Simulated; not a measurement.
## Formation energies of carbides and other metal–carbon compounds: r2SCAN from PBE

Each is the energy of the compound less that of its elements in their usual solids (graphite, black P, α-B, solid Br, I and Hg) or diatomic gases, per atom. Values in eV/atom. Rows that turn metallic or change their spin order or moment between the two levels are left out.

All numbers come from an electronic-structure code, plane waves with PAW, the program's default PAW set, cutoff 420 eV, 500 eV for r2SCAN. The structures are at rest with PBE+D3(BJ); other levels are single points on them. Neutral cells; Fermi-Dirac smearing of at most 0.10 eV in the solids, energies taken to zero width. The lattices are those relaxed with PBE+D3(BJ), so at other levels the solids can be strained, which adds to the spread. A dispersion term (D3(BJ), or D4 for r2SCAN) was computed beside these levels and is taken off wherever the name lacks it. Nuclei at rest; no vibrational terms. Spin-orbit coupling is left out. † marks rows with a model cell or a structure that isn't matched here to a measured phase.
- A relaxation starts from a structure prepared with the learned potential CHGNet (row 2; row 3; row 5; row 8).
- A relaxation runs on a coarser mesh than the energies (row 1; row 2; row 3; row 4; row 5; row 6; row 8).

| system | spin state with PBE | PBE | r2SCAN |
|---|---|---|---|
| 1. CuC16 (Cm) † | solids without spin | 0.15 | 0.16 |
| 2. Cs4C23 (Pm-3n) † | solids without spin | 1.82 | 1.88 |
| 3. Sr4C23 (Pm-3n) † | solids without spin | 1.00 | 0.99 |
| 4. AgC16 (Cm) † | solids without spin | 0.13 | 0.15 |
| 5. Ti2C3 (Pm-3) † | solids without spin | 0.78 | 0.74 |
| 6. CsC16 (P3m1) † | solids without spin | -0.04 | -0.04 |
| 7. Ti3AuC2 (P6₃/mmc) † | solids without spin | -0.76 | -0.86 |
| 8. K4C23 (Pm-3n) † | solids without spin | 1.14 | ? |

**Question.** What does a linear fit of the r2SCAN value to the PBE value predict for the withheld row, and how well does it hold?

**Answer.** With x = the PBE value and y = the r2SCAN value, the seven complete rows give Σx = 3.08, Σy = 3.02, Σx² = 5.5394, Σxy = 5.6875. The slope is b = (nΣxy − ΣxΣy)/(nΣx² − (Σx)²) = 1.042 and the intercept a = (Σy − bΣx)/n = -0.027 eV/atom. The fitted rows themselves scatter about the line by 0.03 eV/atom (root mean square; median size 0.03), most for row 5 (-0.05). For row 8, x = 1.14 gives y = -0.027 + (1.042) × (1.14) = 1.16 eV/atom. The run itself gives 1.14 eV/atom, so the line misses by 0.02 eV/atom.
